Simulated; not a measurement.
Consider AlPO4 (space group I-4, No. 82; a = 5.034 Å, c = 7.408 Å). Axes: x, y, z lie along a, b, c of the conventional cell.

Levels (PAW): PBEsol (420 eV, scalar-relativistic without spin-orbit coupling); HSE06 (420 eV, no SOC).

Its gap is 5.76 eV with PBEsol and 7.56 eV with HSE06.

It is then changed as follows: compressive biaxial strain of 2.34 % in the plane normal to [001], as in epitaxy on a mismatched substrate; the out-of-plane cell vector and the atoms relax.

With PBEsol the gap becomes 5.84 eV.

Task: If the HSE06 correction stayed the same, what would the HSE06 gap be, and what does the HSE06 run give?

Result: A rigid correction of +1.80 eV gives 7.64 eV. The HSE06 run gives 7.68 eV, so the correction itself changes by +0.04 eV.

Single points use the geometry relaxed with PBEsol. Whether these cells are dynamically stable was not tested.
